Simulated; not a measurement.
# Pressure series in ZnGeAs2

Take ZnGeAs$_{2}$ in the chalcopyrite structure (space group I-42d, No. 122; a = 5.6549 Å, c = 11.1873 Å) as the base.

Cell and atoms are relaxed at each pressure.

All numbers come from DFT with PBEsol, PAW potentials and a 420 eV plane-wave cutoff, no SOC.

```tsv
pressure (GPa)	volume per atom (Å³/atom)
0	22.359
0.9	22.076
2.1	21.726
4.5	21.108
15	19.173
22.5	?
30	17.448
```

Task: Fit the third-order Birch–Murnaghan form P(V) = (3B₀/2)[(V₀/V)^(7/3) − (V₀/V)^(5/3)]·[1 + (3/4)(B₀′ − 4)((V₀/V)^(2/3) − 1)] (squares taken in P) to the rows shown and predict the withheld row.

Result: Least squares on the printed values gives V₀ = 22.357 Å³/atom, B₀ = 68.9 GPa, B₀′ = 4.5; this predicts 18.212 Å³/atom, and the run gives 18.214 Å³/atom, 0.002 higher.

Load acts through the strain it causes; cell and atoms are relaxed under it. Stability against distortions was not tested. No other phases were tried under pressure.
